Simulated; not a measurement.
Data:

```xyz
5
Lattice="3.8218 0.0000 0.0000 0.0000 3.8218 0.0000 0.0000 0.0000 3.8700" Properties=species:S:1:pos:R:3 pbc="T T T"
Ca     0.0000     0.0000     0.0000
Ti     1.9109     1.9109     1.9350
O      0.0000     1.9109     1.9350
O      1.9109     1.9109     0.0000
O      1.9109     0.0000     1.9350
```

No spin polarisation.

Method: plane-wave PAW DFT at the r2SCAN level (unnamed code 500 eV), no spin-orbit coupling. Settings: 9×9×9 k-points, 0.05 eV Fermi–Dirac smearing.

**Question.** What is the computed gap character?

**Answer.** Indirect, A → Γ.

**Question.** Predict the band gap.

**Answer.** 2.32 eV.

**Question.** What smallest direct gap does the calculation give?

**Answer.** 2.80 eV.

The cells carry an imposed strain or load. Stability against distortions was not tested. The final runs are not spin-polarised. The cell was made from CaTiO3 in the cubic perovskite structure (space group Pm-3m, No. 221; a model cell) by this change: biaxial strain −0.79 %, plane normal [001], relaxed out of plane. Many cubic perovskites are stable only at high temperature; tilts and polar distortions were not tested.
